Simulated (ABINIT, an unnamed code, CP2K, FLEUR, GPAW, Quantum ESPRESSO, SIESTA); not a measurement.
**One structure in several programs: WBr6 (R-3, 7 atoms in the cell)**

Self-consistent single point, at a second geometry (lattice scaled by 0.98). First geometry:

```
CELL_PARAMETERS angstrom
      3.28023     1.89385     5.96551
     -3.28023     1.89385     5.96551
      0.00000    -3.78769     5.96551
ATOMIC_POSITIONS crystal
  W  0.00000 0.00000 0.00000
  Br 0.22963 0.61674 0.91560
  Br 0.77037 0.38326 0.08440
  Br 0.91560 0.22963 0.61674
  Br 0.08440 0.77037 0.38326
  Br 0.61674 0.91560 0.22963
  Br 0.38326 0.08440 0.77037
```

Shared settings, as the unnamed code writes them: kpoints.mp_grid.grid = 3 3 3; scf.occupations.method = fermi_dirac; scf.occupations.width = 0.01 eV. Potentials and cutoffs stand in the table.

```json
[
 {"code": "Quantum ESPRESSO", "model": "LDA (PW92), PseudoDojo standard norm-conserving (LDA) pseudopotentials", "ΔF from the first geometry (meV/atom)": "-12.4", "pressure (GPa)": "0.60", "largest force (eV/Å)": "0.559", "gap on the mesh (eV)": "0.846", "cutoff": "70 Ry"},
 {"code": "CP2K", "model": "LDA (Pade form), GPW, DZVP-MOLOPT-SR-GTH basis, GTH-PADE potentials (GTH_POTENTIALS)", "ΔF from the first geometry (meV/atom)": "-0.7", "pressure (GPa)": "1.75", "largest force (eV/Å)": "0.879", "gap on the mesh (eV)": "1.012", "cutoff": "grid 500 Ry"},
 {"code": "ABINIT", "model": "LDA (PW92), norm-conserving pseudopotentials (PseudoDojo nc-sr-04 LDA standard)", "ΔF from the first geometry (meV/atom)": "-12.4", "pressure (GPa)": "0.60", "largest force (eV/Å)": "0.559", "gap on the mesh (eV)": "0.846", "cutoff": "35 Ha"},
 {"code": "unnamed code", "model": "LDA (PW92), PAW files made with PBE", "ΔF from the first geometry (meV/atom)": "-11.0", "pressure (GPa)": "0.73", "largest force (eV/Å)": "0.596", "gap on the mesh (eV)": "0.841", "cutoff": "420 eV"},
 {"code": "SIESTA", "model": "LDA PW92, numerical atomic orbitals DZP, PseudoDojo LDA standard norm-conserving potentials (rewritten from UPF to PSML)", "ΔF from the first geometry (meV/atom)": "-38.4", "pressure (GPa)": "-1.50", "largest force (eV/Å)": "0.832", "gap on the mesh (eV)": "0.707", "cutoff": "grid 350 Ry"},
 {"code": "FLEUR", "model": "LDA (Perdew-Zunger), all-electron FLAPW (FLEUR), scalar-relativistic valence", "ΔF from the first geometry (meV/atom)": "-7.9", "pressure (GPa)": "–", "largest force (eV/Å)": "0.681", "gap on the mesh (eV)": "0.850", "cutoff": "Kmax 3.6 1/bohr"},
 {"code": "GPAW", "model": "LDA (Perdew-Wang 92), GPAW PAW datasets LDA (gpaw-data 1.0.1)", "ΔF from the first geometry (meV/atom)": "-10.6", "pressure (GPa)": "0.76", "largest force (eV/Å)": "0.603", "gap on the mesh (eV)": "0.842", "cutoff": "550 eV"}
]
```

A dash marks a value that a program does not give, or that is left out as unsure.

Gaps are read on the mesh.

On the unnamed code's run: spin-orbit coupling is off.

The spread over the programs that give each value: ΔF from the first geometry within 37.7 meV/atom; pressure within 3.25 GPa; largest force within 0.320 eV/Å; gap on the mesh within 0.305 eV.

CP2K and SIESTA use small atom-centred bases, whose incompleteness enters pressures, forces and empty levels differently from a plane-wave cutoff. FLEUR treats all electrons, but the usual bases taken here (sphere radii, linearisation, local orbitals, empty states) were not tested for convergence, so the values are no reference for the others. The unnamed code's pressure is given at a fixed set of plane waves, as the other plane-wave codes print theirs. In the pressure, CP2K (by 1.09) and SIESTA (by 2.17) lie more than 1 GPa from the median of the plane-wave programs. In the gap, CP2K (by 0.167) and SIESTA (by 0.137) lie more than 0.12 eV from the median of the plane-wave programs. In the force vectors, CP2K (by 0.302), SIESTA (by 0.256) and FLEUR (by 0.104) lie more than 0.08 eV/Å from the median of the plane-wave programs.

The starting cell comes from a database of computed structures (which also holds hypothetical and non-ambient phases and stackings), without a prior relaxation at this level. For this run, on top of that: lattice scaled by 0.98.

Left out of this page: Elk (unsound by tests on forces, stress, charge or solver warnings).

Keys are those of the unnamed code.
